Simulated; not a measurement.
The reference is TiPbO3 in the cubic perovskite structure (space group Pm-3m, No. 221; a = 3.9350 Å).

Structures relaxed with r2SCAN, spin-orbit coupling left out.

Base:

Simulated powder pattern, Cu Kα1, λ = 1.54056 Å (kinematic, ideal powder, no thermal factors, no anomalous dispersion; the 14 strongest lines at most, above 2 %, up to 2θ = 90°):

```csv
2θ (°),I/Imax (%),hkl
22.58,40,(100)
32.14,100,(110)
39.64,29,(111)
46.10,30,(200)
51.92,21,(210)
57.30,40,(211)
67.24,18,(220)
71.92,11,(221)
76.49,18,(310)
80.97,11,(311)
85.39,6.3,(222)
89.79,5.5,(320)
```

After one change:

Simulated powder pattern, Cu Kα1, λ = 1.54056 Å (kinematic, ideal powder, no thermal factors, no anomalous dispersion; the 18 strongest lines at most, above 2 %, up to 2θ = 90°):

| 2θ (°) | I/Imax (%) |
|---|---|
| 22.65 | 40 |
| 32.24 | 100 |
| 39.76 | 29 |
| 46.24 | 30 |
| 52.09 | 21 |
| 57.50 | 40 |
| 67.47 | 18 |
| 72.18 | 11 |
| 76.76 | 18 |
| 81.27 | 11 |
| 85.71 | 6.3 |

Q: Name the change that was made.
A. −2 GPa
B. 1.8 GPa
C. 45 GPa
D. 4.2 GPa

A: B, 1.8 GPa. Its volume per atom is 12.08 Å³ against 12.19 Å³, and its space group is Pm-3m (No. 221).

Each relaxation kept the symmetry of its starting cell; stability was not tested. The cell may lie outside the range where this phase exists. No spin polarisation where no moments were seeded.
